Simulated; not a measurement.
**Element substitutions in InAs**

The reference is InAs in the zinc blende structure (space group F-43m, No. 216).

```yaml
crystal:
  lattice:
    - [0.00000, 3.09331, 3.09331]
    - [3.09331, 0.00000, 3.09331]
    - [3.09331, 3.09331, 0.00000]
  atoms:
    - { symbol: As, position: [0.75000, 0.75000, 0.75000] }
    - { symbol: In, position: [0.00000, 0.00000, 0.00000] }
```

Each row replaces one element on all its sites; cell and atoms are relaxed.

Computed with PBE, PAW, 420 eV (without spin-orbit coupling), earlier PAW set.

Task: Only one of these has a band gap. Which?
A. As → Ru
B. In → Ru
C. As → Sb
D. In → B

Result: D, In → B. Computed: In → B: 1.21 eV; In → Ru: zero; As → Sb: zero; As → Ru: zero

Spin-orbit coupling, missing from the scalar runs, can matter with Sb. No phonon test of stability was made. As relaxed here, RuAs and InRu are hypothetical phases, not in the database extracts checked. The final runs are not spin-polarised. An odd electron count without spin: RuAs and InRu. InRu has a high density of states at the Fermi level and may be magnetic at this level. The zero or small gap of InAs and InSb can change with the level of theory.
